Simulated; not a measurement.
Here is the system:

Host crystal: rock-salt TiC, a metal or without a clear band gap (PBE).

End structure of Al on the 1x1 (100) surface of rock-salt TiC (cut with top plane C + Ti), one in a 2x2 cell, started at the site 'top C':

```yaml
crystal:
  lattice:
    - [6.12783, 0.00000, 0.00000]
    - [0.00000, 6.12783, 0.00000]
    - [0.00000, 0.00000, 25.50000]
  atoms:
    - { symbol: C, position: [0.00000, 0.00000, 0.37102] }
    - { symbol: C, position: [0.00000, 0.50000, 0.37102] }
    - { symbol: C, position: [0.50000, 0.00000, 0.37102] }
    - { symbol: C, position: [0.50000, 0.50000, 0.37102] }
    - { symbol: Ti, position: [0.25000, 0.25000, 0.37574] }
    - { symbol: Ti, position: [0.25000, 0.75000, 0.37574] }
    - { symbol: Ti, position: [0.75000, 0.25000, 0.37574] }
    - { symbol: Ti, position: [0.75000, 0.75000, 0.37574] }
    - { symbol: C, position: [0.25000, 0.25000, 0.45751] }
    - { symbol: C, position: [0.25000, 0.75000, 0.45751] }
    - { symbol: C, position: [0.75000, 0.25000, 0.45751] }
    - { symbol: C, position: [0.75000, 0.75000, 0.45751] }
    - { symbol: Ti, position: [0.00000, 0.00000, 0.45820] }
    - { symbol: Ti, position: [0.00000, 0.50000, 0.45820] }
    - { symbol: Ti, position: [0.50000, 0.00000, 0.45820] }
    - { symbol: Ti, position: [0.50000, 0.50000, 0.45820] }
    - { symbol: C, position: [0.00026, 0.00026, 0.54285] }
    - { symbol: C, position: [0.00026, 0.49974, 0.54285] }
    - { symbol: C, position: [0.49974, 0.00026, 0.54285] }
    - { symbol: C, position: [0.49974, 0.49974, 0.54285] }
    - { symbol: Ti, position: [0.25000, 0.25000, 0.54146] }
    - { symbol: Ti, position: [0.25000, 0.75000, 0.54173] }
    - { symbol: Ti, position: [0.75000, 0.25000, 0.54173] }
    - { symbol: Ti, position: [0.75000, 0.75000, 0.54141] }
    - { symbol: C, position: [0.25000, 0.25000, 0.63208] }
    - { symbol: C, position: [0.25000, 0.75000, 0.62856] }
    - { symbol: C, position: [0.75000, 0.25000, 0.62856] }
    - { symbol: C, position: [0.75000, 0.75000, 0.62850] }
    - { symbol: Ti, position: [0.99726, 0.99726, 0.62403] }
    - { symbol: Ti, position: [0.99726, 0.50274, 0.62403] }
    - { symbol: Ti, position: [0.50274, 0.99726, 0.62403] }
    - { symbol: Ti, position: [0.50274, 0.50274, 0.62403] }
    - { symbol: Al, position: [0.25000, 0.25000, 0.71087] }
```

Slab: 33 atoms, 6.6 Å thick at the start under the adsorbate (thin: gaps and levels are the slab's own); k 5x5x1, smearing 0.1 eV, dipole-corrected; 16 atoms held, the rest relaxed; symmetry of the start imposed; no spin, no spin-orbit, no U, no dispersion correction. At the end it is bonded to C + 4 Ti. In PBE it is, or lies within 0.03 eV of, the lowest of the starts that converged.

A negative adsorption energy means that the adsorbate is more stable on the surface than in its reference.

### Question
Give the change of the work function at the level the program with PBE.

### Answer
0.16 eV

### Question
What is the computed change of the step from the bottom to the top vacuum level, against the clean slab (PBE)?

### Answer
0.15 eV

### Question
Give the adsorption energy against an atom of fcc Al at the level PBE.

### Answer
0.82 eV

### Question
Give the work function of the top face at the level PBE.

### Answer
4.61 eV
